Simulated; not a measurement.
Model glasses of amorphous Si3N4, 72 to 78 atoms (Si30N40 before any change). Each row is one cell at a composition chosen by hand, melted whole on the CHGNet potential with the anions pushed apart under 1.9 Å, quenched within some picoseconds, far faster than a real film, and relaxed with PBE, scalar-relativistic without spin-orbit coupling (plane waves to 420 eV, PAW). Each is the lower in DFT energy of 2 quenches. Cycles of charging and discharging were tried on the cells ahead of these points, and a cell that came back lower was taken. The column on the box says what of it was relaxed with the atoms; held means as the quench left it. Cells that kept moments or hold spare charge are left out, and those that charging annealed.

From the neutral cell one electron is taken away, or one added, and the atoms relax (PBE, the zone centre alone, moment held at 1 μB, uniform background; no image-charge correction, which leaves W too low where the charge is localised). W = E(+1) + E(−1) − 2 E(0) is the cost of moving an electron from one such cell to another; the spacing parts the highest filled and lowest empty level of the neutral cell, which ran without spin polarisation.

Formal charges balance in every cell (each cation at its usual highest valence, Cu and Ag at +1, Sb at +3, H at +1, O at −2, N at −3, F and Cl at −1). R− and R+ are the energies that the atoms' relaxation gave back after the electron was added or removed.

| cell | change | box | spacing (eV) | R− (eV) | R+ (eV) | spacing − R− − R+ (eV) | W (eV) |
|---|---|---|---|---|---|---|---|
| Si30N45P3 | +5 N, +3 P | shape | 2.04 | 1.02 | 0.25 | 0.77 | 1.07 |
| Si30N44Ge3 | +3 Ge, +4 N | shape | 2.00 | 0.79 | 0.27 | 0.94 | withheld |
| Si30N44Ti3 | +4 N, +3 Ti | volume and shape | 1.66 | 0.28 | 0.15 | 1.23 | 1.55 |
| Si30N44Zr3 | +4 N, +3 Zr | volume and shape | 2.41 | 0.64 | 0.17 | 1.60 | 1.83 |
| Si30N41B | +1 B, +1 N | shape | 2.32 | 0.44 | 0.23 | 1.65 | 1.74 |
| Si30N42Be3 | +3 Be, +2 N | shape | 2.43 | 0.36 | 0.18 | 1.89 | 2.09 |
| Si30N41Ga | +1 Ga, +1 N | shape | 2.72 | 0.62 | 0.18 | 1.92 | 2.06 |
| Si30N41Lu | +1 Lu, +1 N | volume and shape | 2.44 | 0.08 | 0.22 | 2.14 | 2.36 |

Q: Fit a straight line of the last column on the one before it through the 7 full rows, and predict the withheld value for Si30N44Ge3.

A: Means: x = 1.600, y = 1.814. Slope = Σ(Δx Δy) / Σ(Δx²) = 1.1651 / 1.3064 = 0.892; intercept = 1.814 − (0.892) × 1.600 = 0.387 eV; r.m.s. residual 0.059 eV. Prediction: 0.387 + (0.892) × 0.94 = 1.23 eV. The run gave 1.11 eV, a miss of 0.12 eV, more than twice the residual.

Q: What would a slope of 1 with no intercept mean?

A: That adding and removing an electron at fixed atoms costs just the level spacing, as it does for levels spread over a large cell, so that W follows by bookkeeping. The fit has 0.892 and 0.387 eV; a departure holds the carrier's repulsion on its site, which raises W, and the uncorrected background, which lowers it.

In Si30N45P3, Si30N44Ge3 the spacing lies under 0.8 of the table's widest and a localised level on an atom of the host, not next to a guest, bounds it: there a defect of the quenched network is a likely cause.
